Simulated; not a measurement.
Ir: response to strain

Start from Ir in the fcc (Cu type) structure (space group Fm-3m, No. 225; a = 3.8118 Å; relaxed with 0.1 eV smearing). Axes: x, y, z lie along the cube axes.

Strains are applied to the cell and any free atomic positions relax.

Level of theory: LDA, spin-orbit coupling left out.

Candidates:
(a) tensor shear ε_xy = +1.43 %
(b) tensor shear ε_xy = +0.57 %
(c) tensor shear ε_xy = +0.86 %
(d) tensor shear ε_xy = +1.71 %

Notes on the quantities. energy relative to the base: free energy F.

Task: Order them by energy relative to the base, lowest first.

Result: (b) tensor shear ε_xy = +0.57 % (+1.6 meV/atom), (c) tensor shear ε_xy = +0.86 % (+3.7 meV/atom), (a) tensor shear ε_xy = +1.43 % (+10 meV/atom), (d) tensor shear ε_xy = +1.71 % (+15 meV/atom)

No phonon test of stability was made. All final runs are without spin polarisation.
